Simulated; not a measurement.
Cell and atoms of amorphous germanium oxide (Ge$_{18}$O$_{36}$):

```xyz
54
Lattice="9.1495 0.0000 0.0000 0.0000 9.1495 0.0000 0.0000 0.0000 9.1495" Properties=species:S:1:pos:R:3 pbc="T T T"
Ge     1.6408     2.4382     7.9952
Ge     0.0788     5.8763     0.5528
Ge     7.6975     2.3533     8.2312
Ge     2.8102     6.5620     5.4503
Ge     0.1735     1.2638     3.0566
Ge     7.7187     5.8487     3.2630
Ge     6.0405     6.5226     0.6017
Ge     3.0932     6.2464     0.6722
Ge     4.9193     4.6899     4.0576
Ge     7.3756     3.9797     5.3895
Ge     1.7132     2.1937     4.8335
Ge     4.4304     1.6458     3.1608
Ge     0.0601     6.2589     6.7185
Ge     4.5869     8.0103     7.6241
Ge     1.3736     7.5448     2.8690
Ge     0.0927     8.8320     8.2071
Ge     4.6190     1.8358     9.0257
Ge     6.7632     8.8315     2.7726
O      4.1942     7.5360     5.9583
O      1.2206     0.0492     2.2888
O      6.0295     7.0202     8.0399
O      3.2074     7.5457     8.6241
O      1.5480     0.6587     7.9545
O      1.7283     5.1676     0.3635
O      7.9049     7.6892     3.5024
O      2.9387     7.0598     2.2246
O      7.7674     0.6106     8.4661
O      1.6843     3.1128     6.3340
O      4.2110     1.1413     1.4610
O      5.6340     4.1435     5.6112
O      7.7016     4.0084     3.6248
O      6.1358     2.8276     8.9384
O      4.8257     3.3498     2.9165
O      0.2737     7.6589     0.3848
O      1.7892     5.8897     6.7306
O      4.8163     0.6076     7.7438
O      5.9845     8.1226     1.3545
O      3.2311     2.8849     8.6257
O      0.1424     2.9121     8.9009
O      7.4744     5.6441     1.2886
O      3.2767     5.1737     4.4607
O      8.8915     7.9732     6.7159
O      8.5066     5.4145     8.1073
O      0.3726     6.0078     2.5150
O      5.5876     0.4636     3.8267
O      3.3140     1.5076     4.5356
O      4.6624     5.4258     0.7915
O      8.2133     5.6109     5.3981
O      7.7499     1.1201     2.2921
O      7.8838     2.7260     6.4850
O      0.3487     1.0122     4.8352
O      5.8901     6.0340     3.4438
O      1.1711     2.7760     3.1792
O      1.6029     7.5403     4.6104
```

Method: PBE, scalar-relativistic without spin-orbit coupling (plane waves to 420 eV, PAW).

The cell was made by melting and quenching with the CHGNet potential and then relaxed with DFT. O atoms were pushed apart under 1.9 Å during the dynamics, to hinder bonds among them. The hot cell started wider than the set density and was brought back towards it in steps. It is the lowest in DFT energy of 2 quenches. It is a model cell: composition and starting density were chosen by hand, and all elements were melted together. No dispersion term was used. Its density started from a set value of 4.08 and ended at 4.08 g/cm³. The simulated quench (nominally 84 K/ps over its main leg) is rapid and tends to freeze in more defects than a deposited or slowly cooled glass has. Values belong to this one cell and scatter from quench to quench. The volume was held where the preparation left it, at a PBE pressure of 1.7 GPa. Stress components on the final sampling reach 2.0 GPa.

Bonds are counted up to Ge-Ge 2.81 Å, Ge-O 2.32 Å, O-O 1.58 Å. Two cations that share two anions don't count as bonded, nor two that share one unless they lie closer than Ge-Ge 2.57 Å.

### Question
Give the coordination numbers, mean bond lengths and angles.

### Answer

| Quantity | Value |
|---|---|
| Mean coordination of Ge by anions | 4.17 (16 with 4, 1 with 5, 1 with 6) |
| Mean coordination of O | 2.08 (33 with 2, 3 with 3) |
| Mean Ge-O bond | 1.800 Å (spread 0.068 Å, 75 counted) |
| Bond angle at Ge | mean 108.6°, spread 14.8° |
| Bond angle at O | mean 119.7°, spread 12.6° |

### Question
Which atoms depart from the most common coordination of their element?

### Answer
Ge2 has 5 (O34 1.80 Å, O24 1.81 Å, O43 1.81 Å, O40 1.92 Å, O44 1.99 Å); Ge6 has 6 (O52 1.85 Å, O25 1.87 Å, O31 1.88 Å, O44 1.96 Å, O40 2.00 Å, O48 2.20 Å); O40 has 3 (Ge7 1.82 Å, Ge2 1.92 Å, Ge6 2.00 Å); O44 has 3 (Ge15 1.87 Å, Ge6 1.96 Å, Ge2 1.99 Å); O48 has 3 (Ge13 1.78 Å, Ge10 1.83 Å, Ge6 2.20 Å).

### Question
List the pairs of like atoms that count as bonded by the rules above.

### Answer
There are none by these rules.
